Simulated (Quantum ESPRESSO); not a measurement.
**Short convergence ladders for LaAlO₃ (P4mm, 5 atoms in the cell)**

```yaml
crystal:
  lattice:
    - [3.82905, 0.00000, 0.00000]
    - [0.00000, 3.82905, 0.00000]
    - [0.00000, 0.00000, 3.82905]
  atoms:
    - { symbol: La, position: [0.00000, 0.00000, 0.01306] }
    - { symbol: Al, position: [0.50000, 0.50000, 0.50000] }
    - { symbol: O, position: [0.50000, 0.00000, 0.50000] }
    - { symbol: O, position: [0.00000, 0.50000, 0.50000] }
    - { symbol: O, position: [0.50000, 0.50000, 0.00000] }
```

Base method: PBE, GBRV 1.5 ultrasoft (PBE) pseudopotentials (plane waves; Quantum ESPRESSO).

Base settings: ecutwfc = 40 Ry; ecutrho = 200 Ry; occupations = smearing; smearing = fd; degauss = 0.00147 Ry; potentials = {La: la_pbe_v1.uspp.F.UPF, Al: al_pbe_v1.uspp.F.UPF, O: o_pbe_v1.2.uspp.F.UPF}; K_POINTS = automatic 5 5 5 0 0 0; conv_thr = 1e-11 Ry; mixing_beta = 0.7.

The count of work is k-points × plane waves × bands × iterations; it is no time. Core times come from one kind of shared machine, to one figure, and other load on it can shift them by a factor of two or more; runs under 30 s give none.

**Shifted k-point meshes**

Only quantities that move along the ladder and can be compared are tabulated.

```tsv
K_POINTS	free energy less the last step's (meV/atom)	pressure (GPa)	largest difference of a force vector from the last step's (eV/Å)	count of work / last	core time / last (rough)
automatic 2 2 2 1 1 1	44.09	-0.48	0.040	0.0018	–
automatic 3 3 3 1 1 1	2.29	-1.58	0.006	0.011	–
automatic 4 4 4 1 1 1	0.12	-1.65	0.000	0.012	0.06
automatic 6 6 6 1 1 1	0.00	-1.66	0.000	0.031	0.09
automatic 8 8 8 1 1 1	0.00	-1.66	0.000	0.064	0.1
automatic 10 10 10 1 1 1	0.00	-1.66	0.000	0.12	0.3
automatic 12 12 12 1 1 1	0.00	-1.66	0.000	0.22	0.4
automatic 15 15 15 1 1 1	0.00	-1.66	0.000	0.44	0.5
automatic 19 19 19 1 1 1	0.00	-1.66	0.000	1.0	1
```

Coarsest K_POINTS that holds the pressure within 0.2 GPa of the last step, with all finer ones: automatic 3 3 3 1 1 1, at 0.011 of the last step's count of work; the step before is off by 1.2 GPa.

Coarsest K_POINTS that holds the forces within 0.005 eV/Å of the last step, with all finer ones: automatic 4 4 4 1 1 1, at 0.012 of the last step's count of work and about 0.06 of the last step's time; the step before is off by 0.006 eV/Å.

Coarsest K_POINTS that holds the free energy within 0.5 meV/atom of the last step, with all finer ones: automatic 4 4 4 1 1 1, at 0.012 of the last step's count of work and about 0.06 of the last step's time; the step before is off by 2.3 meV/atom.

**The width of Fermi-Dirac smearing**

The mesh stays at the base's, so the ladder's end is converged at best in this setting alone. The base run has only 20 bands, 16 of them filled, and no more were asked for here, so the values at the widest smearing lack the share of higher empty bands.

Only quantities that move along the ladder and can be compared are tabulated.

| degauss | free energy less the last step's (meV/atom) | pressure (GPa) | largest difference of a force vector from the last step's (eV/Å) |
|---|---|---|---|
| 0.073499 Ry | -154.71 | 2.75 | 0.066 |
| 0.036749 Ry | -7.99 | -1.12 | 0.010 |
| 0.0147 Ry | 0.00 | -1.66 | 0.000 |
| 0.0073499 Ry | 0.00 | -1.66 | 0.000 |

Widest degauss that holds the free energy within 2 meV/atom of the last step, with all finer ones: 0.0147 Ry; the step before is off by 8.0 meV/atom.

Widest degauss that holds the forces within 0.005 eV/Å of the last step, with all finer ones: 0.0147 Ry; the step before is off by 0.010 eV/Å.

Widest degauss that holds the pressure within 0.1 GPa of the last step, with all finer ones: 0.0147 Ry; the step before is off by 0.54 GPa.

On the base run: the starting cell has typed, rounded lattice constants, without a prior relaxation at this level. Its lattice was rescaled by up to half a per cent. The La atom was moved a little off its site on purpose, which lowers the symmetry of the ideal cubic perovskite to P4mm.
